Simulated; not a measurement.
# Sc, response to strain

Take Sc in the hcp (Mg type) structure (space group P6_3/mmc, No. 194; relaxed with 0.1 eV smearing) as the base.

```
Sc
1.0
    3.31794     0.00000     0.00000
   -1.65897     2.87342     0.00000
    0.00000     0.00000     5.18600
Sc
2
Cartesian
  1.65897   0.95781   3.88950
  0.00000   1.91562   1.29650
```

Cartesian axes are those of the cell as printed.

Strains are applied to the cell and any free atomic positions relax.

Calculations: PBE, no SOC.

Candidates:
(a) uniaxial strain ε_xx = −2.00 %
(b) uniaxial strain ε_xx = −1.00 %
(c) uniaxial strain ε_xx = +2.50 %
(d) uniaxial strain ε_xx = −3.00 %

Notes on the quantities. energy relative to the base: free energy F.

Question: Order them by energy relative to the base, lowest first.

Answer: (b) uniaxial strain ε_xx = −1.00 % (+0.8 meV/atom), (a) uniaxial strain ε_xx = −2.00 % (+3.2 meV/atom), (c) uniaxial strain ε_xx = +2.50 % (+4.5 meV/atom), (d) uniaxial strain ε_xx = −3.00 % (+7.2 meV/atom)

No phonon test of stability was made. The final runs are not spin-polarised.
